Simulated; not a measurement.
The parent structure is AlN in the zinc blende structure (space group F-43m, No. 216; a = 4.4025 Å). Axes: x, y, z lie along the cube axes.

Calculations: PBE (plane waves to 420 eV, PAW, spin-orbit coupling left out), earlier PAW set.

Free-standing slabs (2 atom(s) a layer) normal to [110] with 15 Å of vacuum; in-plane cell held at bulk.

One change was made to it. Results:

```json
[
 {"quantity": "band gap", "base": "3.31 eV", "after": "2.57 eV"},
 {"quantity": "shortest interatomic distance", "base": "3.602 bohr", "after": "3.390 bohr"}
]
```

Q: Which of these changes matches the shifts?
(A) 3 layers
(B) 1 layer
(C) 4 layers
(D) 6 layers

A: D, 6 layers. For comparison, the band gap in the other runs: 4 layers gives 2.45 eV; 3 layers gives 1.59 eV; 1 layer gives 1.21 eV.

No phonon test of stability was made. This is not the structure that AlN has at room temperature and ambient pressure.

The program is a code for electronic structure.
